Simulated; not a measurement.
System: chalcopyrite LiInTe₂. Method: PBE-D4 (PAW).

Settings: plane-wave cutoff 520 eV, 8×8×8 k mesh, Fermi–Dirac smearing 0.01 eV, scalar-relativistic PAW data made under PBE.

Shape and atoms are relaxed at each volume.

Pressure at four volumes; x = ln(V/32.128 Å³). One pressure is withheld.

```csv
V (Å³/atom),x,P (GPa)
30.843,-0.0408,?
31.485,-0.0202,0.587
32.128,0.0000,0.001
33.413,0.0392,-0.992
```

Problem. Pass a parabola P(x) through the three rows shown, estimate the bulk modulus and its pressure derivative near zero pressure, and predict the withheld pressure.

Solution. Slopes between the rows: (0.001 − (0.587))/(0.0000 − (-0.0202)) = -29.01 and (-0.992 − (0.001))/(0.0392 − (0.0000)) = -25.33 GPa. Their difference over the span 0.0594 is c = 3.68/0.0594 = 62.0 GPa, so P(x) = 0.587 + (-29.01)(x − (-0.0202)) + 62.0 (x − (-0.0202))(x − (0.0000)). At the middle row B = −dP/dx = −[-29.01 + 62.0 × 0.0202] = 27.8 GPa, and B′ = dB/dP = 2c/B = 4.5. At x = -0.0408 the parabola gives 1.237 GPa; the run gives 1.243 GPa. The Birch–Murnaghan fit to the energies at all volumes has B0 = 27.7 GPa and B′ = 4.6.

Spin–orbit coupling is not included.
